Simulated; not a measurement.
The parent structure is ZnS in the zinc blende structure (space group F-43m, No. 216; a = 5.357 Å).

Levels (PAW): PBEsol (420 eV, spin-orbit coupling left out); r2SCAN (500 eV, scalar-relativistic without spin-orbit coupling).

Its gap is 2.09 eV with PBEsol and 2.79 eV with r2SCAN.

Perturbation: a fraction x = 0.25 of the Zn sites is given to Cd, ordered in a cell of 8 atoms (starting symmetry P-43m) and fully relaxed.

With PBEsol the gap becomes 1.72 eV.

Q: If the r2SCAN correction stayed the same, what would the r2SCAN gap be, and what does the r2SCAN run give?

A: A rigid correction of +0.70 eV gives 2.42 eV. The r2SCAN run gives 2.38 eV, so the correction itself changes by -0.04 eV.

Single points use the geometry relaxed with PBEsol. These are small ordered cells, not random alloys; other orderings at the same x differ. No phonon test of stability was made.
